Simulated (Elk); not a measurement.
## Input and output of a self-consistent single point for NiSb (P1, 4 atoms in the cell) (Elk)

Method of the run: PBE, all-electron FP-LAPW, Elk's shipped species files, APW+lo basis with extra local orbitals in Elk 10.2.4.

Input as run:

```
tasks
  0

xctype
  20

tforce
  .true.

rgkmax
  8.0

gmaxvr
  18.0

lmaxapw
  10

lmaxo
  8

nxlo
  2

lorbcnd
  .true.

lradstp
  2

nrmtscf
  2.0

rmtscf
  0.91

lmaxi
  4

stype
  0

swidth
  0.00999582

scale
  7.426000007

avec
    1.0000000000    0.0000000017    0.0000000000
   -0.5000000014    0.8660254030    0.0000000000
    0.0000000000    0.0000000000    1.3019388489

sppath
  'species/'

atoms
  2   : nspecies
  'Ni.in'   : spfname
  2   : natoms; atposl, bfcmt below
  -0.0061060000  -0.0031460000  0.0015540000    0.0 0.0 0.0
  -0.0017330000  0.0015510000  0.5039650000    0.0 0.0 0.0
  'Sb.in'   : spfname
  2   : natoms; atposl, bfcmt below
  0.3415920000  0.6676070000  0.2496330000    0.0 0.0 0.0
  0.6662470000  0.3339880000  0.7448480000    0.0 0.0 0.0

ngridk
  5 5 4
```

Output, abridged:

```
│ Elk code version 10.2.4 │

All units are atomic (Hartree, Bohr, etc.)

│ Ground-state run starting from atomic densities │

Lattice vectors :
   7.426000007      0.1262420001E-07   0.000000000
  -3.713000014       6.431104649       0.000000000
   0.000000000       0.000000000       9.668197901

Unit cell volume      :    461.7278321
Brillouin zone volume :   0.5372217055

Muffin-tin inner radius fraction :   0.1000000000E-01

Nuclei treated as point charges

Species :    1 (Ni)
 parameters loaded from : Ni.in
 name : nickel
 nuclear charge    :   -28.00000000
 electronic charge :    28.00000000
 atomic mass :    106991.5230
 muffin-tin radius :    2.184000000
 number of radial points in muffin-tin :    999
 atomic positions (lattice), magnetic fields (Cartesian) :
   1 :   0.00000000  0.00000000  0.00000000    0.00000000  0.00000000  0.00000000
   2 :   0.00437300  0.00469700  0.50241100    0.00000000  0.00000000  0.00000000

Species :    2 (Sb)
 parameters loaded from : Sb.in
 name : antimony
 nuclear charge    :   -51.00000000
 electronic charge :    51.00000000
 atomic mass :    221954.9019
 muffin-tin radius :    2.366000000
 number of radial points in muffin-tin :   1199
 atomic positions (lattice), magnetic fields (Cartesian) :
   1 :   0.34769800  0.67075300  0.24807900    0.00000000  0.00000000  0.00000000
   2 :   0.67235300  0.33713400  0.74329400    0.00000000  0.00000000  0.00000000

Total number of atoms per unit cell :    4

Spin treatment :
 spin-unpolarised

Number of Bravais lattice symmetries :   24
Number of crystal symmetries         :    1
Crystal has no inversion symmetry
Complex Hermitian eigensolver will be used

k-point grid :      5     5     4
k-point offset :    0.000000000       0.000000000       0.000000000
k-point set is reduced with full crystal symmetry group
Total number of k-points :      100

Muffin-tin radius times maximum |G+k| :    8.000000000
 using average radius
   [... lines left out ...]
 potential will be trimmed for |G| > 2 gkmax
Constant for pseudocharge density :   11
Radial integration step length :    2

G-vector grid sizes :     45    45    56
Number of G-vectors :    45475

Maximum angular momentum used for
 APW functions                      :   10
 outer part of muffin-tin           :    8
 inner part of muffin-tin           :    4

Total nuclear charge    :   -158.0000000
Total core charge       :    96.00000000
Total valence charge    :    62.00000000
Total excess charge     :    0.000000000
Total electronic charge :    158.0000000

Effective Wigner radius, rₛ :   0.8869111591

Number of empty states         :   16
Total number of valence states :   47
Total number of core states    :   96

Conduction state local-orbitals added automatically
Total number of local-orbitals :  452

Exchange-correlation functional :     20     0     0
 Perdew-Burke-Ernzerhof, Phys. Rev. Lett. 77, 3865 (1996)
 gradient requirement :    1
 generalised gradient approximation (GGA)

Smearing type :    0
 Gaussian
Smearing width :   0.9995820000E-02
Effective electronic temperature (K) :    3156.430308

Mixing type :    3
 Broyden mixing, J. Phys. A: Math. Gen. 17, L317 (1984)

Kohn-Sham potential initialised from atomic data
│ Self-consistent loop started │
│ Loop number : 1 │
 total energy                :     -16047.4494089
│ Loop number : 2 │
 total energy                :     -16045.8300141
RMS change in Kohn-Sham potential (target) :   0.3727614554     (  0.1000000000E-05)
Absolute change in total energy (target)   :    1.619394715     (  0.1000000000E-03)
│ Loop number : 3 │
 total energy                :     -16040.2188620
RMS change in Kohn-Sham potential (target) :   0.3005619719     (  0.1000000000E-05)
Absolute change in total energy (target)   :    6.016000816     (  0.1000000000E-03)
│ Loop number : 4 │
 total energy                :     -16034.0346326
RMS change in Kohn-Sham potential (target) :   0.2398432781     (  0.1000000000E-05)
Absolute change in total energy (target)   :    7.688229629     (  0.1000000000E-03)
│ Loop number : 5 │
 total energy                :     -16021.5897467
RMS change in Kohn-Sham potential (target) :   0.1319415064     (  0.1000000000E-05)
Absolute change in total energy (target)   :    14.36694329     (  0.1000000000E-03)
   [... lines left out ...]
Absolute change in total energy (target)   :   0.1223958594E-02 (  0.1000000000E-03)
│ Loop number : 16 │
 total energy                :     -16009.0652031
RMS change in Kohn-Sham potential (target) :   0.2832937481E-05 (  0.1000000000E-05)
Absolute change in total energy (target)   :   0.5185049395E-03 (  0.1000000000E-03)
│ Loop number : 17 │
 total energy                :     -16009.0650410
RMS change in Kohn-Sham potential (target) :   0.8120794004E-06 (  0.1000000000E-05)
Absolute change in total energy (target)   :   0.2917087841E-03 (  0.1000000000E-03)
│ Loop number : 18 │
 total energy                :     -16009.0649595
RMS change in Kohn-Sham potential (target) :   0.4276301396E-06 (  0.1000000000E-05)
Absolute change in total energy (target)   :   0.1544674778E-03 (  0.1000000000E-03)
│ Loop number : 19 │
 total energy                :     -16009.0649191
RMS change in Kohn-Sham potential (target) :   0.1313188250E-06 (  0.1000000000E-05)
Absolute change in total energy (target)   :   0.7894547707E-04 (  0.1000000000E-03)
Convergence targets achieved

│ Loop number : 20 │

Energies :
 Fermi                       :     0.358488494107
 sum of eigenvalues          :     -9583.96273969
 electron kinetic            :      16773.2942679
 core electron kinetic       :      16161.3883331
 Coulomb                     :     -32313.3906898
 Coulomb potential           :     -25746.0180861
 nuclear-nuclear             :     -1584.94284309
 electron-nuclear            :     -35710.8776072
 Hartree                     :      4982.42976056
 Madelung                    :     -19440.3816467
 xc potential                :     -611.238921456
 exchange                    :     -460.749221952
 correlation                 :     -8.21928672438
 total energy                :     -16009.0649306

Density of states at Fermi energy :    69.34307377
 (states/Hartree/unit cell)

Estimated indirect band gap :   0.2245374135E-02
 from k-point      1 to k-point     97
Estimated direct band gap   :   0.6038134897E-02
 at k-point     85

Charges :
 core                        :    96.00000000
 valence                     :    62.00000000
 interstitial                :    7.418801292
 muffin-tins (core leakage)
  species :    1 (Ni)
   atom    1                 :    26.89077984     (  0.8878274612E-03)
   atom    2                 :    26.90531746     (  0.8889263281E-03)
  species :    2 (Sb)
   atom    1                 :    48.39073895     (  0.2671576971E-02)
   atom    2                 :    48.39436246     (  0.2672670824E-02)
 total in muffin-tins        :    150.5811987
 total calculated charge     :    157.9927329
 total charge                :    158.0000000
 error                       :   0.7267143307E-02

│ Self-consistent loop stopped │

Forces :
 species :    1 (Ni)
  atom :    1
   Hellmann-Feynman          :     0.02047424    0.00763893   -0.01224215
   IBS                       :    -0.01636160   -0.00611659    0.01170652
   total force               :     0.00411265    0.00152234   -0.00053562
   total magnitude           :     0.00441795
  atom :    2
   Hellmann-Feynman          :     0.01627461    0.00069526   -0.01368483
   IBS                       :    -0.01302697   -0.00053413    0.00973442
   total force               :     0.00324764    0.00016113   -0.00395042
   total magnitude           :     0.00511653
 species :    2 (Sb)
  atom :    1
   Hellmann-Feynman          :     0.03583442    0.00669598   -0.03712307
   IBS                       :    -0.04248615   -0.00786123    0.03701269
   total force               :    -0.00665172   -0.00116525   -0.00011038
   total magnitude           :     0.00675392
  atom :    2
   Hellmann-Feynman          :     0.01012239    0.00338763   -0.02141944
   IBS                       :    -0.01083095   -0.00390585    0.02601586
   total force               :    -0.00070856   -0.00051822    0.00459642
   total magnitude           :     0.00467949
```

The run converged in 20 iterations. The count includes the last loop, which Elk runs after its targets are met.

The starting cell comes from a database of computed structures (which also holds hypothetical and non-ambient phases and stackings), without a prior relaxation at this level. Its atoms were displaced at random from the sites of space group no. 194. Spin-orbit coupling is off. Spin polarisation is off. Values depend on the basis (sphere radii, cutoffs, local orbitals), which need not be converged. The log's line on a gap gives a spacing of levels on this mesh, which the program prints for metals too.

Cost on one core of a shared machine: roughly 10 min.
